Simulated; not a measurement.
We consider antifluorite K₂S, described by r²SCAN (plane waves, PAW).

Input file:

Input:
```yaml
crystal:
  lattice:
    - [0.0, 3.7518860766, 3.7518860766]
    - [3.7518860766, 0.0, 3.7518860766]
    - [3.7518860766, 3.7518860766, 0.0]
  atoms:
    - { symbol: K, position: [0.25, 0.25, 0.25] }
    - { symbol: K, position: [0.75, 0.75, 0.75] }
    - { symbol: S, position: [0.0, 0.0, 0.0] }
basis:
  ecutwfc: 560
  ecutrho_ratio: 4
  xc_grid: 3
kpoints:
  mp_grid: { grid: [8, 8, 8] }
hamiltonian:
  xc: r2scan
  dispersion: none
  pseudopotentials: { kind: paw }
scf:
  occupations: { method: fermi_dirac, width: 0.01 }
  convergence: { dr2_threshold: 0.000000001 }
output:
  forces: true
  stress: true
  eigenvalues: true
```

Output (set-up and result lines):

```
WARN output.stress: scf.convergence.dr2_threshold = 1e-9 eV is looser than the 3e-10 eV advised for a printed stress (1e-10 eV for each atom of the cell: 3)
Crystal: 3 atoms, lattice volume = 105.628 Å³
Basis set: ecut = 560 eV, 3143 PW (Γ), exchange–correlation on 135×135×135 points (27 copies of the dense FFT grid, shifted against one another)
Bands: 16, of which v1, the nominal top of the filled ones, is band 12 counted from 1 (11 counted from 0)
Symmetry: 48 space group operations
Space group: Fm-3m (ITA 225), of the structure as read, at distance tolerance 4.7e-5 Å
k-points: 29 of 512
Functional: x = r2scan, c = r2scan; τ floored in thin density (d = 2e-4 eV/Å³)
SCF iter   1: F=—  HF=-3994.531959 eV  |F-HF|=—  |Δ(HF+E_count)|=         —  Δρ=3.65e-3  dr2=1.05e-2  dr2_τ=3.47e-3
SCF iter   2: F=—  HF=-3994.556081 eV  |F-HF|=—  |Δ(HF+E_count)|=   2.41e-2  Δρ=1.72e-3  dr2=1.58e-3  dr2_τ=1.48e-4
  ...
SCF iter   6: F=—  HF=-3994.556446 eV  |F-HF|=—  |Δ(HF+E_count)|=   5.21e-5  Δρ=3.20e-6  dr2=1.41e-8  dr2_τ=7.17e-10
SCF iter   7: F=-3994.556446 eV  HF=-3994.556446 eV  |F-HF|=8.14e-11  |Δ(HF+E_count)|=   2.02e-9  Δρ=2.72e-7  dr2=3.56e-11  dr2_τ=5.36e-12
SCF 1 converged in 7 iterations: F = -3994.556446 eV  dr2 = 3.56e-11
SCF converged after 7 iterations
Free energy (F): -3994.556446 eV
Internal energy: -3994.556446 eV  (E = F + TS)
E sigma→0 (E₀):  -3994.556446 eV
Fermi energy:    3.460896 eV
--- Forces (eV/Å), atoms counted from 1 ---
  atom   1  K     -0.00000000     0.00000000     0.00000000
  atom   2  K      0.00000000     0.00000000    -0.00000000
  atom   3  S     -0.00000000     0.00000000    -0.00000000
--- Stress (GPa, compression-positive) ---
       -0.725801       0.000000       0.000000
        0.000000      -0.725801      -0.000000
        0.000000      -0.000000      -0.725801
  P = ⅓ Tr σ = -0.7258 GPa (-7.258 kbar)
```

The cell is one volume of an energy–volume scan, off the minimum.

The PAW data were made under PBE.

The program is an electronic-structure code.
